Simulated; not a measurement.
**InGaP2 (R3m, No. 160; start mp-1223642)**

The numbers are results of PBE0 form with 50 % exact exchange (plane waves, PAW), not measurements.

Numerical settings: plane-wave cutoff 460 eV, 8×8×8 k mesh, Fermi–Dirac smearing 0.01 eV, scalar-relativistic PAW data made under PBE.

Cell (relaxed with PBEsol):

```
GaInP2
1.0
    1.99944     1.15438     6.56147
   -1.99944     1.15438     6.56147
    0.00000    -2.30876     6.56147
In Ga P
1 1 2
Direct
  0.49929   0.49929   0.49929
  0.99994   0.99994   0.99994
  0.88064   0.88064   0.88064
  0.37014   0.37014   0.37014
```

| Item | Result |
|---|---|
| band gap | 3.74 eV (on the SCF k mesh) |

Note: cell and atoms aren't relaxed at this level (largest force 0.10 eV/Å, pressure -1.1 GPa).

Spin–orbit coupling is not included.

Static lattice: no zero-point or thermal effects.

A start named mp-… is a Materials Project structure, which can be a computed phase never made.
